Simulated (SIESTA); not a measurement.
**Short convergence ladders for Lu2SeO2 (P3m1, 5 atoms in the cell)**

```yaml
crystal:
  lattice:
    - [3.72723, 0.00000, 0.00000]
    - [-1.86361, 3.22788, 0.00000]
    - [0.00000, 0.00000, 6.66678]
  atoms:
    - { symbol: Lu, position: [0.33333, 0.66667, 0.30070] }
    - { symbol: Lu, position: [0.66667, 0.33333, 0.70680] }
    - { symbol: Se, position: [0.00000, 0.00000, 0.00000] }
    - { symbol: O, position: [0.33333, 0.66667, 0.62510] }
    - { symbol: O, position: [0.66667, 0.33333, 0.37490] }
```

Base method: SIESTA with GGA PBEsol, numerical atomic orbitals TZP, PseudoDojo PBEsol standard norm-conserving potentials (rewritten from UPF to PSML).

Base settings: XC.functional = GGA; XC.authors = PBEsol; potentials = PseudoDojo PBEsol standard; PAO.BasisSize = TZP; PAO.EnergyShift = 0.01 Ry; MeshCutoff = 400 Ry; kgrid.MonkhorstPack = 3 3 2; OccupationFunction = FD; ElectronicTemperature = 20 meV; MaxSCFIterations = 150.

Core times come from one kind of shared machine, to one figure; runs under 30 s give none.

**The cutoff of the real-space grid**

The second cell is the first with its lattice scaled by 0.98.

The mesh stays at the base's, so the ladder's end is converged at best in this setting alone.

Only quantities that move along the ladder and can be compared are tabulated; the gap is left out on so coarse a mesh.

| MeshCutoff | free energy less the last step's (meV/atom) | energy of the compressed cell less the first (meV/atom) | pressure (GPa) | largest difference of a force vector from the last step's (eV/Å) |
|---|---|---|---|---|
| 140 Ry (143 Ry used) | -72.59 | 14.33 | -2.20 | 0.028 |
| 180 Ry (181 Ry used) | -25.14 | 10.08 | -2.66 | 0.049 |
| 220 Ry (224 Ry used) | -20.87 | 9.91 | -2.73 | 0.020 |
| 280 Ry (322 Ry used) | -4.95 | 2.41 | -3.19 | 0.037 |
| 360 Ry (398 Ry used) | -0.66 | 7.68 | -3.04 | 0.010 |
| 400 Ry (424 Ry used) | 0.00 | 7.01 | -3.07 | 0.000 |

Coarsest MeshCutoff that holds the pressure within 0.1 GPa of the last step, with all finer ones: 360 Ry (398 Ry used); the step before is off by 0.12 GPa.

Coarsest MeshCutoff that holds the energy of the compressed cell less the first within 2 meV/atom of the last step, with all finer ones: 360 Ry (398 Ry used); the step before is off by 4.6 meV/atom.

Coarsest MeshCutoff that holds the free energy within 2 meV/atom of the last step, with all finer ones: 360 Ry (398 Ry used); the step before is off by 4.9 meV/atom.

Two neighbours can agree and both be off: 180 Ry and 220 Ry differ by 0.17 meV/atom in the energy of the compressed cell less the first, yet lie about 2.9 meV/atom from the last step.

**The relaxed cell against the cutoff**

On Lu2SeO2 (P-3m1, 5 atoms in the cell): atoms on their sites.

In this ladder: MD.TypeOfRun = CG; MD.Steps = 40; MD.MaxForceTol = 0.02 eV/Ang; MD.VariableCell = true; MD.MaxStressTol = 0.05 GPa.

The mesh stays at the base's, so the ladder's end is converged at best in this setting alone.

Only quantities that move along the ladder and can be compared are tabulated; the gap is left out on so coarse a mesh.

```csv
MeshCutoff,relaxed volume (Å³/atom),relaxation steps,core time / last (rough)
200 Ry (232 Ry used),15.658,13,0.4
240 Ry (272 Ry used),15.634,17,0.5
340 Ry (347 Ry used),15.606,9,0.5
480 Ry (521 Ry used),15.596,13,1
```

Coarsest MeshCutoff that holds the relaxed volume within 0.031 Å³/atom of the last step, with all finer ones: 340 Ry (347 Ry used); the step before is off by 0.038 Å³/atom.

At the lowest cutoff the cell relaxes to a volume 0.4 % larger than at the highest.

**The setting basis size**

Moved along: PAO.BasisSize.

The second cell is the first with its lattice scaled by 0.98.

The mesh stays at the base's, so the ladder's end is converged at best in this setting alone.

The sets are ordered by size and need not be nested.

Only quantities that move along the ladder and can be compared are tabulated; the gap is left out on so coarse a mesh.

```tsv
basis (functions)	energy of the compressed cell less the first (meV/atom)	pressure (GPa)	largest difference of a force vector from the last step's (eV/Å)
SZ (51)	-9.30	-6.37	0.110
SZP (72)	30.16	0.70	0.195
DZ (89)	22.92	-0.69	0.062
TZP (148)	7.01	-3.07	0.000
```

Coarsest basis (functions) that holds the forces within 0.02 eV/Å: not settled: the last two steps still differ by 0.062 eV/Å, over half the tolerance, so the ladder does not show it.

Coarsest basis (functions) that holds the energy of the compressed cell less the first within 2 meV/atom: not settled: the last two steps still differ by 16 meV/atom, over half the tolerance, so the ladder does not show it.

Coarsest basis (functions) that holds the pressure within 1 GPa: not settled: the last two steps still differ by 2.4 GPa, over half the tolerance, so the ladder does not show it.

On the base run: the starting cell comes from a database of computed structures (which also holds hypothetical and non-ambient phases and stackings), without a prior relaxation at this level. Its lattice was rescaled by up to half a per cent. One atom was moved a little off its site on purpose. Values carry the incompleteness of an atom-centred basis. In the base run, forces exceed 1 eV/Å.

Left out of this page: 1 run of the series failed or unconverged.
